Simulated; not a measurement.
## Na2S: response to strain

Consider Na$_{2}$S in the anti-fluorite structure (space group Fm-3m, No. 225; a = 6.568 Å). Axes: x, y, z lie along the cube axes.

Strains are applied to the cell and any free atomic positions relax; under biaxial strain the out-of-plane vector relaxes too.

Method: PBE (PAW; 420 eV plane waves; no spin-orbit coupling).

Candidates:
(a) biaxial strain −0.50 %, plane normal [001], relaxed out of plane
(b) biaxial strain −3.00 %, plane normal [001], relaxed out of plane
(c) biaxial strain +3.00 %, plane normal [001], relaxed out of plane

Notes on the quantities. energy relative to the base: free energy F.

Problem. Order them by energy relative to the base, highest first.

Solution. (b) biaxial strain −3.00 %, plane normal [001], relaxed out of plane (+8.3 meV/atom), (c) biaxial strain +3.00 %, plane normal [001], relaxed out of plane (+7.7 meV/atom), (a) biaxial strain −0.50 %, plane normal [001], relaxed out of plane (+0.2 meV/atom)

No phonon test of stability was made.
